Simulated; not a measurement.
The parent structure is MgS in the rock salt structure (space group Fm-3m, No. 225; a = 5.2051 Å). Axes: x, y, z lie along the cube axes.

All numbers come from r2SCAN (PAW, without spin-orbit coupling), earlier PAW set.

A first run, uniaxial strain ε_zz = +1.04 %, gives secant values C11 ≈ 140 GPa and C12 ≈ 43 GPa from its stress. A second run applies biaxial strain −2.20 %, plane normal [001], relaxed out of plane.

Task: What does linear elasticity predict for −ε⊥/ε∥ in the second run, and what does the run give?

Result: Linear elasticity: 2 C12/C11 = 0.61. The run gives 0.60; the two agree within the rounding of C11 and C12.

No phonon test of stability was made.
